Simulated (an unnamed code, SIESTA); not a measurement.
**One structure in several programs: Ti₂Cu (I4/mmm, 3 atoms in the cell)**

Self-consistent single point, at a second geometry (lattice scaled by 0.98). First geometry:

```
CELL_PARAMETERS angstrom
     -1.48697     1.48697     5.40636
      1.48697    -1.48697     5.40636
      1.48697     1.48697    -5.40636
ATOMIC_POSITIONS crystal
  Ti 0.66136 0.66136 0.00000
  Ti 0.33864 0.33864 0.00000
  Cu 0.00000 0.00000 0.00000
```

Shared settings, as the unnamed code writes them: kpoints.mp_grid.grid = 11 11 11; scf.occupations.method = fermi_dirac; scf.occupations.width = 0.136 eV. Potentials and cutoffs stand in the table.

| code | model | ΔF from the first geometry (meV/atom) | pressure (GPa) | largest force (eV/Å) | cutoff |
|---|---|---|---|---|---|
| unnamed code | PBEsol, PAW files made with PBE | -29.1 | -1.34 | 0.036 | 420 eV |
| SIESTA | GGA PBEsol, numerical atomic orbitals DZP, PseudoDojo PBEsol standard norm-conserving potentials (rewritten from UPF to PSML) | 14.9 | -2.24 | 0.057 | grid 350 Ry |

On the unnamed code's run: spin polarisation is off.

The spread over the programs that give each value: ΔF from the first geometry within 44.0 meV/atom; pressure within 0.90 GPa; largest force within 0.021 eV/Å.

SIESTA uses small atom-centred bases, whose incompleteness enters pressures, forces and empty levels differently from a plane-wave cutoff. The unnamed code's pressure is given at a fixed set of plane waves, as the other plane-wave codes print theirs; with its correction for the finite basis it is -1.29 GPa.

The starting cell comes from a database of computed structures (which also holds hypothetical and non-ambient phases and stackings), without a prior relaxation at this level. Its lattice was rescaled by a random factor within 2.5 % of one. For this run, on top of that: lattice scaled by 0.98.

Keys are those of the unnamed code.
